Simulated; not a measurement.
A periodic model of amorphous Si33N40:

```xyz
73
Lattice="9.4383 0.0000 0.0000 0.0000 9.4383 0.0000 0.0000 0.0000 9.4383" Properties=species:S:1:pos:R:3 pbc="T T T"
Si     3.9525     3.0854     5.3466
Si     1.1619     2.3501     4.7624
Si     7.8594     7.0221     3.6452
Si     0.6099     5.4743     2.1991
Si     3.1527     2.3336     2.7872
Si     5.0569     1.0255     8.2827
Si     0.2824     1.5301     7.5622
Si     7.5775     7.7019     0.9450
Si     4.4880     0.1915     1.8042
Si     1.8935     6.8818     5.4155
Si     4.2350     7.2697     0.1946
Si     4.4270     7.6240     4.6364
Si     7.2377     3.1724     8.1859
Si     1.6181     4.2292     6.8881
Si     3.3201     4.4976     0.7436
Si     9.3890     4.9582     4.4005
Si     1.0701     8.5403     9.4151
Si     8.6529     2.7719     2.4775
Si     2.5627     7.3720     2.3060
Si     7.1908     1.3191     6.1315
Si     6.6113     4.5841     5.5818
Si     2.9861     8.4204     7.2299
Si     5.6985     2.6045     1.2440
Si     2.3928     1.6239     0.2441
Si     0.8347     0.4618     2.6264
Si     0.6275     3.8198     9.0330
Si     7.0870     0.4406     2.9998
Si     6.0176     5.8071     8.5589
Si     7.6494     8.4305     7.5788
Si     4.5860     0.6236     4.9587
Si     0.3137     8.9913     5.3506
Si     7.8005     4.7234     1.1423
Si     4.3733     5.4034     6.2157
N      3.9188     0.8809     3.2590
N      1.4679     8.2605     6.3788
N      1.3183     0.6877     8.6779
N      2.2084     5.7521     1.5565
N      7.7137     5.4584     4.5282
N      9.1782     7.7365     4.3930
N      4.1203     7.9200     1.7702
N      8.6342     1.0707     2.4215
N      3.9460     0.8572     0.2771
N      7.1537     3.0934     6.4199
N      1.0569     5.3688     5.6665
N      7.0772     3.4346     1.9906
N      3.5435     6.9310     6.2700
N      8.3279     6.2533     1.8170
N      6.6260     0.5537     7.6132
N      6.0332     0.9642     1.7433
N      1.2650     8.4352     1.7469
N      7.1043     8.2006     2.5824
N      6.5062     0.8121     4.6317
N      5.0402     4.3897     4.8802
N      1.0906     0.6946     4.3215
N      3.3233     4.1245     6.6987
N      2.7255     7.2410     3.9632
N      9.2884     3.2423     4.0211
N      2.6064     3.1101     4.1988
N      2.6905     7.7797     8.8306
N      1.1026     2.6014     6.4671
N      8.7810     0.5312     6.4679
N      5.9382     5.5881     6.8937
N      2.2925     3.3299     9.3129
N      8.8444     2.6014     8.5972
N      4.0407     0.3306     7.0552
N      4.1797     3.3692     1.7854
N      4.4261     5.5569     9.3517
N      6.1167     7.4045     9.3208
N      5.7616     2.5961     8.9145
N      1.7881     1.7118     1.8743
N      7.3472     4.8007     8.9597
N      8.7441     8.2860     9.2160
N      0.0078     4.0276     1.3065
```

The numbers are results of PBE, scalar-relativistic without spin-orbit coupling (plane waves to 420 eV, PAW), not measurements. The usual formal charges leave 12 electrons over, so the level spacing at the Fermi energy parts defect or band states and needn't be the band gap.

It comes from a melt-quench run on a machine-learned potential (CHGNet), relaxed afterwards by DFT. N atoms were pushed apart under 1.9 Å during the dynamics, to hinder bonds among them. The hot cell started wider than the set density and was brought back towards it in steps. It is the lowest in DFT energy of 2 quenches. It is a model cell: composition and starting density were chosen by hand, and all elements were melted together. No dispersion term was used. Its density started from a set value of 2.94 and ended at 2.94 g/cm³. Cooling (nominally 450 K/ps over its main leg) ran many orders faster than in experiment, which tends to leave more defects and strain. A cell of this size samples the disorder only roughly. The volume was held where the preparation left it, at a PBE pressure of 0.8 GPa. Stress components on the final sampling reach 1.7 GPa. On a 2×2×2 Γ-centred mesh force components of up to 0.24 eV/Å stay, since the relaxation ran on the zone centre alone. Cycles of charging lowered its energy after that relaxation.

Neighbours within Si-Si 2.60 Å, Si-N 2.30 Å, N-N 1.70 Å count as bonded. Two cations that share two anions don't count as bonded, nor two that share one unless they lie closer than Si-Si 2.38 Å.

Question: Give the coordination numbers, mean bond lengths and angles.

Answer: 
- Mean coordination of Si by anions = 3.73 (1 with 2, 7 with 3, 25 with 4); 8 close contacts or bonds to cations besides
- Mean coordination of N = 3.08 (1 with 2, 35 with 3, 4 with 4)
- Mean Si-N bond = 1.779 Å (spread 0.083 Å, 123 counted)
- Mean Si-Si bond = 2.447 Å (spread 0.082 Å, 4 counted)
- Bond angle at Si = mean 108.6°, spread 14.2°
- Bond angle at N = mean 114.9°, spread 14.2°

Question: Which atoms depart from the most common coordination of their element?

Answer: Si12 has 3 (N56 1.87 Å, N46 1.98 Å, Si30 2.46 Å); Si29 has 3 (N48 1.87 Å, N72 1.97 Å, N61 2.21 Å); Si30 has 5 (N34 1.84 Å, N52 1.96 Å, N65 2.19 Å, Si12 2.46 Å, Si1 2.57 Å); N39 has 2 (Si3 1.68 Å, Si31 1.68 Å); N46 has 4 (Si33 1.74 Å, Si22 1.86 Å, Si10 1.86 Å, Si12 1.98 Å); N47 has 4 (Si32 1.75 Å, Si8 1.85 Å, Si4 1.93 Å, Si3 2.04 Å); N61 has 4 (Si7 1.75 Å, Si31 1.77 Å, Si20 1.81 Å, Si29 2.21 Å); N73 has 4 (Si32 1.79 Å, Si4 1.80 Å, Si26 1.83 Å, Si18 1.89 Å).
